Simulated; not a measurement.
**Response to strain in HgS**

Base system: HgS (space group P3_221, No. 154; made of chains).

```yaml
crystal:
  lattice:
    - [4.46492, 0.00000, 0.00000]
    - [-2.23246, 3.86673, 0.00000]
    - [0.00000, 0.00000, 9.75823]
  atoms:
    - { symbol: Hg, position: [0.76921, 0.00000, 0.66667] }
    - { symbol: Hg, position: [0.00000, 0.76921, 0.33333] }
    - { symbol: Hg, position: [0.23079, 0.23079, 0.00000] }
    - { symbol: S, position: [0.44688, 0.00000, 0.16667] }
    - { symbol: S, position: [0.00000, 0.44688, 0.83333] }
    - { symbol: S, position: [0.55312, 0.55312, 0.50000] }
```

Strains are applied to the cell and any free atomic positions relax.

The values are results of plane-wave PAW DFT at the PBE level (unnamed code 420 eV), scalar-relativistic without spin-orbit coupling, not measurements.

Candidates:
(a) isotropic strain +4.80 %
(b) isotropic strain +1.15 %
(c) isotropic strain +5.11 %
(d) isotropic strain +5.73 %

**Question.** Order them by largest internal atomic displacement, highest first.

**Answer.** (d) isotropic strain +5.73 % (0.241 Å), (c) isotropic strain +5.11 % (0.215 Å), (a) isotropic strain +4.80 % (0.202 Å), (b) isotropic strain +1.15 % (0.048 Å)

No phonon test of stability was made. No dispersion term is included, though the crystal is made of layers, chains or molecules, so its spacings can come out too wide.
